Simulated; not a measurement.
Functionals compared on the (100) surface of polar orthorhombic HfO2 (a metastable polymorph) in its 1x1 cell (cut with top plane Hf, bottom plane Hf), outermost plane spacing 0.54 Å in the ideal cut (in the relaxation 4 Hf–O bonds broke; O ended outermost), in the program (plane waves, PAW). The structure was relaxed with PBE; the other rows are single points on it, each with its references at the same level. Cutoff 420 eV (500 eV for r2SCAN). Ionisation potential less electron affinity is the bulk band gap; PBE's edges come from a band calculation, the others move with the bulk's levels on the slab's mesh.

Model: 30-atom slab, Hf10O20, 12.9 Å thick at the start, 5x5x1 mesh, Fermi-Dirac 0.025 eV, dipole correction, all atoms relaxed; start symmetry kept, larger cells not searched; no spin, no spin-orbit, no U. These notes are the PBE run's.

```json
[
 {"functional": "PBE", "surface energy (J/m²)": "2.41", "ionisation potential (eV)": "3.85", "electron affinity (eV)": "-0.52", "rough cost of the single point": "–"},
 {"functional": "LDA", "surface energy (J/m²)": "2.89", "ionisation potential (eV)": "4.21", "electron affinity (eV)": "0.03", "rough cost of the single point": "roughly 2.3 core-minutes"},
 {"functional": "PBEsol", "surface energy (J/m²)": "…", "ionisation potential (eV)": "…", "electron affinity (eV)": "…", "rough cost of the single point": "very roughly 2.3 core-minutes"},
 {"functional": "RPBE", "surface energy (J/m²)": "2.11", "ionisation potential (eV)": "3.70", "electron affinity (eV)": "-0.75", "rough cost of the single point": "roughly 2.3 core-minutes"},
 {"functional": "r2SCAN", "surface energy (J/m²)": "2.82", "ionisation potential (eV)": "3.99", "electron affinity (eV)": "-0.88", "rough cost of the single point": "roughly 3 core-minutes"}
]
```

Question: Fill in the missing entries.

Answer: 
- PBEsol, surface energy (J/m²): 2.65
- PBEsol, ionisation potential (eV): 3.88
- PBEsol, electron affinity (eV): -0.38

The program is a first-principles code.
